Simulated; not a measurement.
Defect migration in K2GeF6 (P-3m1): interstitial F, charge state -1. Method: PBE, PAW (plane waves to 420 eV).

72-site cell at the relaxed PBE lattice, the Γ point alone, smearing 0.01 eV, spin-restricted, no finite-size correction. No zero-point or tunnelling terms. The charge state is imposed; whether it is stable for some Fermi level was not computed. Sites that were not tried may lie lower. The start lies 0.27 eV above the lowest site run (PBE).

Barriers: single points on a 2×2×2 k-point mesh shifted by half a step along c at the bands' geometries.

Relaxed starting cell (atoms counted from 1):

```
K16F49Ge8
1.0
   11.51881     0.00000     0.00000
   -5.75940     9.97558     0.00000
    0.00000     0.00000     9.60997
K Ge F
16 8 49
Cartesian
  0.00074   3.22557   3.44119
 -0.00071   3.17248   8.35362
 -2.91870   8.45399   3.52402
 -3.18944   8.37931   7.97628
  5.75795   3.25372   3.33921
  5.75695   3.21219   8.23695
  2.91337   8.44998   3.52001
  3.18896   8.38032   7.97208
  2.89488   1.66774   1.48308
  2.88340   1.76908   6.12422
 -0.00239   6.66304   1.38723
 -0.00134   6.66311   6.31408
  8.62296   1.66698   1.48264
  8.63174   1.77192   6.12089
  5.75775   6.55987   1.54478
  5.75941   6.36190   6.05040
 -0.00024   0.00443   0.44598
 -0.00329  -0.05298   5.22633
 -2.89768   4.97721  -0.15876
 -2.86034   4.99835   4.63135
  5.75809  -0.03610   0.05362
  5.75748   0.00176   4.88277
  2.89469   4.97821  -0.15325
  2.85857   4.99736   4.63765
  4.45164   0.79947   3.85714
  4.44767   0.73047   8.63510
  1.58051   5.78862   3.60530
  1.57811   5.71386   8.42009
 10.33192   0.97506   4.03954
 10.20602   0.64335   8.94316
  7.30485   5.75054   3.63930
  7.30423   5.65757   8.37801
 -1.58577   4.25636   0.90003
 -1.54281   4.23257   5.64119
 -4.43620   9.37854   1.55025
 -3.89861   9.47403   5.69027
  4.20798   4.20792   0.88728
  4.16350   4.18832   5.65936
  1.30836   9.22229   1.11381
  1.27015   9.19124   5.91079
  2.88425   3.50393   3.57752
  2.86132   3.42465   8.46518
 -0.00246   8.49688   3.80393
 -0.00303   8.41092   8.66701
  8.63222   3.50487   3.57139
  8.65419   3.42325   8.46036
  5.75748   8.46848   4.11015
  5.75984   8.33546   9.28271
 -0.00005   1.66131   1.24506
 -0.00366   1.41470   6.33084
 -2.94653   6.50655   0.83355
 -2.87985   6.48086   5.69710
  5.75910   1.51728   1.07271
  5.75799   1.52776   5.91778
  2.94403   6.50648   0.84074
  2.87855   6.48015   5.70286
  1.18614   0.97206   4.04237
  1.31123   0.64386   8.94192
 -1.58251   5.78932   3.59873
 -1.58065   5.71174   8.41419
  7.06453   0.79804   3.85788
  7.06850   0.72887   8.63441
  4.21220   5.74888   3.64489
  4.21218   5.65878   8.38453
  1.58245   4.25704   0.90505
  1.54084   4.23164   5.64748
 -1.31124   9.22374   1.11443
 -1.27661   9.19340   5.90955
  7.30744   4.20844   0.88198
  7.35333   4.18931   5.65287
  4.43680   9.37737   1.55086
  3.88991   9.47636   5.68294
 -0.00707  -1.23641   6.76615
```
Cell charge -1.

End state 1 differs by these moves (Å; atoms that move under 0.15 Å are left out):

```csv
atom,element,Δx,Δy,Δz
1,K,0.00,0.18,-0.03
4,K,-0.29,-0.22,0.19
6,K,0.00,0.08,-0.13
8,K,0.29,-0.22,0.19
10,K,0.04,-0.05,0.18
14,K,-0.04,-0.05,0.19
15,K,0.00,-0.33,-0.24
16,K,0.00,0.06,-0.48
17,Ge,0.00,0.15,0.24
18,Ge,0.00,0.30,-0.08
29,F,-0.10,0.13,0.12
32,F,0.07,-0.22,0.03
35,F,0.04,0.33,0.28
36,F,-0.47,0.02,0.38
42,F,-0.14,-0.13,0.11
44,F,0.00,0.01,-0.15
46,F,0.14,-0.13,0.11
47,F,0.00,0.25,-0.01
48,F,0.00,0.08,0.53
49,F,0.00,0.21,0.05
50,F,0.00,0.26,-0.03
57,F,0.09,0.13,0.12
64,F,-0.07,-0.22,0.02
71,F,-0.04,0.32,0.28
72,F,0.47,0.02,0.39
73,F,0.00,-1.20,0.78
```

### Question
Estimate the forward and backward barriers to end state 1 that PBE, PAW returns for this input.

### Answer
forward 0.14 eV, backward 0.20 eV; at the saddle point atom 73 has neighbours 2 F at 2.38, F at 2.54, F at 2.89; Ge at 2.48; K at 2.35, 2 K at 2.57 Å. The check of the saddle point's order was inconclusive, and it lies on a symmetry element of the cell, where a band can be held.
